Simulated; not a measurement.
```
CELL_PARAMETERS angstrom
      7.22623     0.00001    -0.00401
      0.00001     7.22526     0.00472
     -0.00582     0.00687    10.54639
ATOMIC_POSITIONS crystal
  Hf 0.24885 0.24644 0.24884
  Zr 0.25006 0.24891 0.74847
  Hf 0.24906 0.74661 0.24823
  Hf 0.25014 0.74916 0.74947
  Hf 0.74908 0.24659 0.24925
  Zr 0.75030 0.24897 0.74851
  Zr 0.74938 0.74688 0.24887
  Hf 0.75042 0.74924 0.74947
  Hf 0.00079 0.99717 0.99894
  Hf 0.99980 0.99944 0.49880
  Zr 0.00078 0.49738 0.99896
  Zr 0.99981 0.49975 0.49926
  Zr 0.50058 0.99723 0.99894
  Zr 0.49952 0.99946 0.49833
  Hf 0.50046 0.49743 0.99893
  Zr 0.49949 0.49976 0.49879
  O  0.25235 0.99734 0.15266
  O  0.24916 0.99809 0.65229
  O  0.25268 0.49711 0.15270
  O  0.24846 0.50003 0.65253
  O  0.75266 0.99803 0.15224
  O  0.75001 0.99851 0.65240
  O  0.75239 0.49666 0.15253
  O  0.75075 0.49970 0.65271
  O  0.24853 0.00155 0.40218
  O  0.24984 0.99589 0.90231
  O  0.24965 0.50025 0.40175
  O  0.25137 0.49836 0.90240
  O  0.75044 0.00166 0.40231
  O  0.75144 0.99506 0.90246
  O  0.74929 0.49967 0.40212
  O  0.74985 0.49911 0.90265
  O  0.00354 0.24632 0.09543
  O  0.99992 0.24843 0.59521
  O  0.00392 0.74793 0.09563
  O  0.99897 0.75034 0.59555
  O  0.50255 0.24792 0.09537
  O  0.49907 0.24957 0.59553
  O  0.50164 0.74636 0.09539
  O  0.49988 0.74922 0.59583
  O  0.99962 0.24967 0.34486
  O  0.00016 0.24730 0.84592
  O  0.00053 0.75051 0.34548
  O  0.00054 0.74768 0.84519
  O  0.49956 0.24890 0.34466
  O  0.50045 0.24773 0.84577
  O  0.49892 0.75115 0.34513
  O  0.50020 0.74734 0.84498
```

Calculation: PBE (plane waves to 420 eV, PAW). Spin–orbit coupling is left out; PBE gaps are too small against experiment. Its k-point mesh 3×3×2, Fermi–Dirac width 0.01 eV.

**Question.** Give the composition and order of this alloy cell, and its volume, bond lengths and gap.

**Answer.** A 48-atom cell of (Hf,Zr)O2 started in the tetragonal zirconia type structure, site fractions Hf 0.500, Zr 0.500, short-range order -0.12 among the nearest mixed sites of the first mixed sublattice (0 is random, a negative value favours unlike neighbours), space group P1 at the end.
* **volume per atom**: 11.47 Å³
* **Hf–O bonds (within 1.22 times the sum of covalent radii)**: 2.246 Å on average, from 2.066 to 2.457 (64)
* **O–Zr bonds (within 1.22 times the sum of covalent radii)**: 2.253 Å on average, from 2.073 to 2.453 (64)
* **structure type**: still tetragonal zirconia but for small distortions: eight O neighbours around each metal atom, four near and four farther, with the oxygen columns shifted alternately up and down along the long axis
* **PBE gap over the mesh and listed points off it**: 4.27 eV
